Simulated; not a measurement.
ZrS2: band gap against strain

ZrS2 (1T layered, P-3m1, 20.475 Å³/atom at rest, c along z) under an equal strain ε along all three axes. PBEsol-D3(BJ) in a plane-wave DFT program (PAW, default set), 420 eV, 11×11×6 Γ-centred mesh, Fermi-Dirac smearing 0.05 eV; ions are relaxed within the symmetry of each cell. Gaps are the smallest over the k-mesh and a band path, without spin-orbit coupling; in all rows the valence edge lies at Γ and the conduction edge at about 1.1 Å⁻¹ from Γ.

Here s stands for strain and Eg for gap.

| strain (%) | gap (eV) |
|---|---|
| 0.00 | 0.29 |
| 0.50 | 0.37 |
| 1.00 | 0.45 |
| 1.50 | 0.52 |
| 3.00 | ? |

Fit Eg against s with a straight line, and predict the withheld value at s = 3.00.

Means: s 0.75000, Eg 0.407. About the means, the sum of products is 0.19250 and the sum of squares of s is 1.2500; the slope is their ratio. Least squares gives Eg = 0.292 + 0.1540·s. Residuals (row less fit): -0.002, 0.001, 0.004, -0.003; standard error 0.004 (degrees of freedom: 2). Over these rows the gap moves by 15 ± 0.3 eV per unit strain, or 5.1 eV per unit of ln V. At the withheld row, Eg = 0.292 + 0.1540 × 3.0 = 0.754 eV. The calculation gives 0.73 eV, 0.024 eV below the prediction (5.5 % of the range of Eg in the table). The row lies outside the fitted rows, so this is an extrapolation. The fitted rows scatter only by rounding.

Rows are the converged runs of the series near zero and its far end; series whose fitted rows scatter by over a few per cent of the range, as at a crossing or softening among them, aren't shown in this form. Most that stay on the fit to the last digits aren't either.
